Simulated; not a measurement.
```
MgSe
1.0
    0.00000     2.57011     2.72489
    2.72489     0.00000     2.72489
    2.72489     2.57011     0.00000
Se Mg
1 1
Direct
  0.00000   0.00000   0.00000
  0.50000   0.50000   0.50000
```

No spin polarisation.

A single point on MgSe with a change (uniaxial strain ε_yy = −5.68 %), its geometry relaxed with PBEsol.

Method: plane-wave PAW DFT at the r2SCAN level (unnamed code 500 eV), scalar-relativistic without spin-orbit coupling. Settings: 10×10×10 k-points, 0.05 eV Fermi–Dirac smearing.

Question: Predict the gap character and pressure.

Answer: 
```json
{
  "gap_character": "indirect, Γ → M",
  "pressure": "5.99 GPa"
}
```

Single points use the geometry relaxed with PBEsol. No phonon test of stability was made. The cell was made from MgSe in the rock salt structure (space group Fm-3m, No. 225) by this change: uniaxial strain ε_yy = −5.68 %.
